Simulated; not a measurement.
A structure of Si 3C slid on a shuffle plane off equilibrium:

```yaml
crystal:
  lattice:
    - [3.86787, 0.00000, 0.00000]
    - [-1.93394, 3.34968, 0.00000]
    - [0.00000, 2.79140, 18.94864]
  atoms:
    - { symbol: Si, position: [0.00000, 0.00000, 0.00000] }
    - { symbol: Si, position: [0.94792, 0.89583, 0.12500] }
    - { symbol: Si, position: [0.26389, 0.52778, 0.16667] }
    - { symbol: Si, position: [0.21181, 0.42361, 0.29167] }
    - { symbol: Si, position: [0.52778, 0.05556, 0.33333] }
    - { symbol: Si, position: [0.47570, 0.95139, 0.45833] }
    - { symbol: Si, position: [0.79167, 0.58333, 0.50000] }
    - { symbol: Si, position: [0.73958, 0.47917, 0.62500] }
    - { symbol: Si, position: [0.05556, 0.11111, 0.66667] }
    - { symbol: Si, position: [0.00347, 0.00695, 0.79167] }
    - { symbol: Si, position: [0.31944, 0.63889, 0.83333] }
    - { symbol: Si, position: [0.68403, 0.36805, 0.95833] }
```

Computed with PBE (plane waves to 420 eV, PAW). Scalar-relativistic, without spin–orbit coupling. Its k-point mesh 9×9×2, Fermi–Dirac width 0.01 eV.

### Question
What forces act on the atoms (eV/Å, in the order given)?

### Answer
```json
[
 {"atom": "Si1", "Fx": "0.000", "Fy": "-0.100", "Fz": "-0.011"},
 {"atom": "Si2", "Fx": "0.000", "Fy": "-0.051", "Fz": "0.102"},
 {"atom": "Si3", "Fx": "0.000", "Fy": "0.001", "Fz": "-0.060"},
 {"atom": "Si4", "Fx": "0.000", "Fy": "-0.010", "Fz": "0.045"},
 {"atom": "Si5", "Fx": "0.000", "Fy": "0.009", "Fz": "-0.042"},
 {"atom": "Si6", "Fx": "0.000", "Fy": "-0.009", "Fz": "0.042"},
 {"atom": "Si7", "Fx": "0.000", "Fy": "0.010", "Fz": "-0.045"},
 {"atom": "Si8", "Fx": "0.000", "Fy": "-0.001", "Fz": "0.060"},
 {"atom": "Si9", "Fx": "0.000", "Fy": "0.051", "Fz": "-0.102"},
 {"atom": "Si10", "Fx": "0.000", "Fy": "0.100", "Fz": "0.011"},
 {"atom": "Si11", "Fx": "0.000", "Fy": "-0.327", "Fz": "0.357"},
 {"atom": "Si12", "Fx": "0.000", "Fy": "0.327", "Fz": "-0.357"}
]
```
